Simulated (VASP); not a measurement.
ZnS: transverse stress against strain

ZnS (zinc blende, F-43m, 20.135 Å³/atom and stress up to 0.22 GPa in the relaxed cell, cube axes along x, y and z) under a strain ε along a cube axis (axis z), the other axes held. PBE in VASP (plane waves, PAW), 480 eV, 10×10×10 Γ-centred mesh, Gaussian smearing 0.05 eV; ions are relaxed, or left where forces stay under 0.02 eV/Å, within the symmetry of each cell. Stress is positive for a compressed cell.

Here s stands for strain and y for stress xx.

| strain (%) | stress xx (GPa) |
|---|---|
| -3.00 | ? |
| -1.50 | 1.11 |
| -1.00 | 0.80 |
| -0.50 | 0.51 |
| 0.00 | 0.22 |
| 0.50 | -0.06 |
| 1.00 | -0.33 |
| 1.50 | -0.59 |

The 7 complete rows are fitted with a straight line, y against s. Means: s 0, y 0.237. About the means, the sum of products is -3.9650 and the sum of squares of s is 7.0000; the slope is their ratio. Least squares gives y = 0.237 - 0.5664·s. Residuals (row less fit): 0.023, -0.003, -0.010, -0.017, -0.014, -0.001, 0.023; standard error 0.018 (degrees of freedom: 5). The slope gives the elastic constant C12 = 56.6 ± 0.7 GPa (± standard error of the fit, which holds the terms cut off).

Task: What does the fit predict for y at s = -3.00, and how far is the calculated value from it?

Result: y = 0.237 - 0.5664 × (-3.0) = 1.936 GPa. The calculation gives 2.11 GPa, 0.174 GPa above the prediction (6.4 % of the range of y in the table). The row lies outside the fitted rows, so this is an extrapolation. From the scatter of the fitted rows alone, a prediction at this place has a standard error of 0.028 GPa, so the miss is 6.2 times that.

A polynomial of degree 2 through the 12 other runs of the series gives 2.10 there, so most of the miss is curvature that the fit leaves out. Rows are the converged runs of the series near zero and its far end, less any whose ions stayed unrelaxed beside relaxed ones; series whose fitted rows scatter by over a few per cent of the range, as at a crossing or softening among them, aren't shown in this form. Most that stay on the fit to the last digits aren't either.
